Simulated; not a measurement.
Consider this model of zinc-blende BP, P vacancy. The frame is taken from a snapshot of dynamics held at 850 K (mean kinetic temperature of the stretch 915 K), run with the CHGNet potential and a short-range wall. The name is that of the starting crystal, which the dynamics can distort; the cell is held at a set size, which can lie a per cent or two off the relaxed lattice, and any defect was built in by hand and is neutral. The stretch lasted under a few ps.

```
CELL_PARAMETERS angstrom
      9.16727     0.00000     0.00000
      0.00000     9.16727     0.00000
      0.00000     0.00000     9.16727
ATOMIC_POSITIONS crystal
  B  0.99654 0.99706 0.97385
  P  0.14607 0.10007 0.38236
  B  0.01268 0.24489 0.24914
  P  0.10937 0.38187 0.14847
  B  0.26092 0.99601 0.21822
  P  0.38563 0.13504 0.13865
  B  0.24262 0.26874 0.01477
  P  0.35611 0.38115 0.38168
  B  0.98967 0.01792 0.50830
  P  0.12485 0.12302 0.89171
  B  0.97930 0.24837 0.76264
  P  0.13633 0.35925 0.64366
  B  0.25552 0.99835 0.75954
  P  0.38606 0.11827 0.62472
  B  0.24808 0.25451 0.48537
  P  0.38119 0.37902 0.86962
  B  0.99165 0.48363 0.01176
  P  0.11959 0.65521 0.37996
  B  0.97042 0.74099 0.24993
  B  0.23086 0.52686 0.23776
  P  0.37911 0.62467 0.12252
  B  0.25917 0.77034 0.02648
  P  0.39910 0.89274 0.35280
  B  0.01889 0.49027 0.50298
  P  0.12595 0.61619 0.89816
  B  0.00491 0.73356 0.73097
  P  0.12991 0.90014 0.61813
  B  0.25470 0.50648 0.77081
  P  0.36650 0.65653 0.61162
  B  0.23681 0.77905 0.48522
  P  0.38199 0.87275 0.88471
  B  0.50647 0.00454 0.01262
  P  0.62604 0.12152 0.38042
  B  0.51210 0.25580 0.25450
  P  0.63260 0.37121 0.12113
  B  0.75344 0.00224 0.24496
  P  0.88729 0.13615 0.11842
  B  0.73502 0.23910 0.99956
  P  0.86055 0.39074 0.38418
  B  0.52581 0.98496 0.50185
  P  0.62034 0.11721 0.87773
  B  0.52766 0.24542 0.73952
  P  0.60868 0.38088 0.60093
  B  0.75656 0.98963 0.76147
  P  0.85962 0.11480 0.62471
  B  0.74811 0.25489 0.48234
  P  0.85397 0.37947 0.87110
  B  0.50374 0.50371 0.00319
  P  0.61998 0.61855 0.35553
  B  0.50901 0.74725 0.24619
  P  0.64201 0.86735 0.11963
  B  0.76170 0.50318 0.23847
  P  0.87134 0.62856 0.10477
  B  0.72416 0.71926 0.98701
  P  0.87721 0.86924 0.38928
  B  0.46982 0.51588 0.49714
  P  0.61430 0.61284 0.85303
  B  0.46881 0.75869 0.74699
  P  0.63143 0.86298 0.64287
  B  0.73417 0.48273 0.73484
  P  0.89434 0.59780 0.64006
  B  0.74703 0.74300 0.51164
  P  0.87103 0.85814 0.86203
```

The numbers are results of PBE, scalar-relativistic without spin-orbit coupling (plane waves to 420 eV, PAW), not measurements. Sampling: a 2×2×2 Γ-centred mesh; Fermi-Dirac width 0.01 eV; collinear spin, started from moments on atoms next to the defect (it ended at a net 0.5 μB; no other start was tried, so the spin state can be metastable).

Task: What static pressure (without the ions' kinetic part) does the frame have on this sampling and cutoff?

Result: -2.27 GPa

Task: Give the DFT forces beside those of the CHGNet potential, and the mean absolute difference of the components.

Result: 
| atom | Fx | Fy | Fz | Fx CHGNet | Fy CHGNet | Fz CHGNet |
|---|---|---|---|---|---|---|
| B1 | -2.20 | -0.09 | 1.72 | -1.26 | -0.56 | 1.35 |
| P2 | -2.67 | 2.26 | -2.57 | -1.07 | 1.13 | -1.63 |
| B3 | -1.65 | -1.08 | 2.54 | -1.23 | -1.27 | 1.99 |
| P4 | 2.28 | 0.63 | -2.72 | 1.93 | 0.72 | -1.88 |
| B5 | 0.36 | -0.95 | 2.24 | -0.11 | -0.41 | 1.75 |
| P6 | -1.04 | 0.63 | -2.69 | -0.45 | 0.37 | -1.62 |
| B7 | 1.10 | -1.08 | -0.52 | 0.66 | -0.79 | -0.29 |
| P8 | 1.71 | 1.76 | -3.05 | 0.70 | 0.98 | -1.82 |
| B9 | 2.02 | -2.50 | -1.38 | 0.93 | -1.37 | -0.81 |
| P10 | 1.42 | 0.93 | -1.58 | 0.75 | 1.17 | -1.30 |
| B11 | 1.32 | -0.75 | -1.11 | 0.76 | -0.37 | -0.43 |
| P12 | -1.30 | 1.08 | -1.33 | -0.69 | 0.82 | -0.43 |
| B13 | 0.17 | 1.21 | -0.15 | 0.22 | 0.86 | -0.09 |
| P14 | 0.39 | 0.29 | -0.28 | 0.09 | 0.12 | 0.05 |
| B15 | -0.03 | -2.64 | 3.40 | -0.13 | -1.07 | 1.72 |
| P16 | 0.54 | -1.02 | 1.70 | 0.19 | -0.45 | 1.17 |
| B17 | -0.53 | 1.52 | -1.68 | -0.12 | 0.92 | -1.40 |
| P18 | -1.04 | -3.00 | -2.72 | -1.32 | -2.07 | -1.65 |
| B19 | 0.74 | 0.42 | 1.43 | 0.72 | 0.69 | 0.83 |
| B20 | 1.15 | -1.04 | 2.40 | 0.80 | -0.46 | 1.49 |
| P21 | -0.41 | 1.39 | 0.85 | -0.64 | 0.76 | 0.39 |
| B22 | -0.25 | -0.77 | -1.25 | -0.08 | -0.78 | -0.88 |
| P23 | -1.93 | -2.21 | 1.03 | -1.17 | -0.84 | 0.50 |
| B24 | -1.06 | 0.48 | 0.70 | -0.25 | 0.18 | 0.28 |
| P25 | -0.22 | 1.86 | -0.79 | -0.30 | 0.97 | -0.38 |
| B26 | 1.30 | 2.25 | 3.20 | 1.03 | 1.26 | 1.90 |
| P27 | -1.24 | -2.27 | 1.57 | -0.78 | -1.20 | 1.10 |
| B28 | -0.20 | 0.17 | -2.31 | -0.36 | -0.15 | -1.18 |
| P29 | -2.69 | -2.22 | 0.24 | -1.50 | -1.03 | -0.16 |
| B30 | 2.69 | 0.86 | 0.50 | 1.93 | 0.74 | 0.46 |
| P31 | -2.25 | 2.10 | 1.65 | -1.46 | 1.16 | 1.21 |
| B32 | -0.31 | -0.87 | -0.93 | 0.02 | -0.21 | -0.34 |
| P33 | 0.96 | 0.25 | -2.00 | 0.70 | 0.04 | -1.17 |
| B34 | -1.35 | 0.23 | 1.23 | -0.35 | 0.28 | 0.65 |
| P35 | -0.85 | 0.81 | 0.84 | -0.39 | 0.45 | 0.41 |
| B36 | 1.14 | -0.15 | 0.83 | 0.38 | -0.05 | 0.33 |
| P37 | -1.02 | -2.59 | 0.23 | -0.55 | -1.63 | -0.29 |
| B38 | 2.06 | 1.09 | -0.34 | 0.85 | 0.52 | 0.05 |
| P39 | 4.10 | -1.33 | -1.73 | 2.18 | -0.38 | -0.66 |
| B40 | -1.77 | 1.28 | 0.52 | -0.94 | 0.68 | 0.43 |
| P41 | 1.48 | -0.07 | -0.34 | 0.66 | -0.22 | -0.19 |
| B42 | -3.34 | 0.09 | 0.36 | -1.84 | -0.01 | -0.12 |
| P43 | 0.99 | -0.66 | 0.82 | 0.55 | -0.42 | 0.39 |
| B44 | -1.91 | 0.87 | -1.11 | -1.23 | 0.36 | -0.69 |
| P45 | 0.22 | 3.32 | 1.09 | 0.13 | 1.87 | 0.51 |
| B46 | -1.04 | -0.64 | 2.25 | -0.59 | -0.48 | 1.32 |
| P47 | 0.69 | -2.03 | 1.41 | 0.77 | -1.06 | 0.59 |
| B48 | -0.20 | -1.43 | -1.18 | -0.15 | -0.83 | -0.72 |
| P49 | 0.87 | 0.35 | 2.92 | 0.59 | 0.08 | 1.58 |
| B50 | -0.32 | 0.77 | -1.00 | -0.16 | 0.33 | -0.73 |
| P51 | -1.78 | 0.37 | 0.02 | -0.61 | 0.36 | 0.04 |
| B52 | -1.54 | -0.20 | 0.28 | -1.05 | -0.16 | 0.08 |
| P53 | -0.13 | -0.79 | 1.63 | 0.12 | -0.30 | 1.13 |
| B54 | 2.69 | 3.02 | -0.17 | 1.19 | 1.53 | -0.16 |
| P55 | -1.35 | 1.18 | -1.58 | -0.82 | -0.01 | -0.77 |
| B56 | 2.09 | -0.64 | -0.75 | 1.09 | -0.27 | -0.34 |
| P57 | -1.61 | 0.24 | 0.62 | -0.87 | 0.07 | 0.05 |
| B58 | 4.43 | -0.82 | 0.26 | 2.21 | -0.65 | -0.08 |
| P59 | -0.92 | 0.31 | -1.32 | -0.21 | 0.04 | -0.75 |
| B60 | 1.04 | 1.53 | 0.33 | 0.26 | 0.79 | 0.05 |
| P61 | -2.60 | 0.72 | -3.19 | -1.26 | -0.13 | -1.75 |
| B62 | 0.83 | -1.46 | -0.50 | 0.38 | -0.37 | -0.22 |
| P63 | 1.98 | -0.97 | 1.45 | 1.15 | -0.26 | 1.13 |
(forces in eV/Å)
Mean absolute difference 0.592 eV/Å against an r.m.s. DFT component of 1.56 eV/Å.
